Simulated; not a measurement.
Start from CaF2 in the fluorite structure (space group Fm-3m, No. 225; a = 5.421 Å).

One thing is altered: hydrostatic tension (pressure −1 GPa).

Levels (PAW): PBEsol (420 eV, without spin-orbit coupling); r2SCAN (500 eV, no spin-orbit coupling); HSE06 (420 eV, spin-orbit coupling left out).

One geometry, relaxed with PBEsol, under each level:

```csv
level,band gap,lowest conduction level above the VBM at special points,electron mass,pressure
PBEsol,7.18 eV,Γ 7.18 eV; X 8.06 eV; U 8.32 eV; K 8.32 eV,0.55 mₑ (at Γ),-0.99 GPa
r2SCAN,?,?,?,?
HSE06,9.44 eV,Γ 9.44 eV; X 10.49 eV; U 10.78 eV,–,–
```

Q: Give the withheld r2SCAN results.

A: 
- r2SCAN, band gap: 8.02 eV
- r2SCAN, lowest conduction level above the VBM at special points: Γ 8.02 eV; X 8.78 eV; U 9.06 eV; K 9.06 eV
- r2SCAN, electron mass: 0.56 mₑ (at Γ)
- r2SCAN, pressure: -0.13 GPa

Single points use the geometry relaxed with PBEsol. Their cutoffs differ, which shifts pressures a little. HSE06 gaps are upper bounds (no full band path). Load acts through the strain it causes; cell and atoms are relaxed under it. Masses are band curvatures over ±0.01 Å⁻¹ around the edge. No phonon test of stability was made.
